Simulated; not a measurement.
BaFI (P4/nmm, No. 129) was calculated with G0W0@PBEsol (hard PAW, contour deformation, complete-basis limit).

Run with largest k mesh 4×4×2 (not extrapolated in the mesh).

Cell (measured lattice):

BaFI is modelled in the tetragonal space group P4/nmm, origin choice 1 (No. 129), Pearson symbol tP6. Lattice parameters: a = 4.6540 Å, b = 4.6540 Å, c = 7.9620 Å, α = 90.00°, β = 90.00°, γ = 90.00°. Ba on 2c is coordinated by 4 F at 2.694 Å and 4 I at 3.581 Å and 1 I at 3.836 Å and 1 I at 4.126 Å. I on 2c is coordinated by 4 Ba at 3.581 Å and 1 Ba at 3.836 Å and 1 Ba at 4.126 Å. F on 2a is surrounded by 4 Ba at 2.694 Å (tetrahedral). (Neighbours: up to the widest gap in distance over summed covalent radii, below 1.35, at either atom; cation-cation and far metal-metal contacts left out.)

Question: Estimate the band gap that the calculation returns.

Answer: 
band gap: 5.96 eV

Note: cell and atoms aren't relaxed at this level; the gap holds a correction of +0.34 eV to the complete basis.

Spin–orbit coupling is not included.

The result took roughly 70 core-minutes.
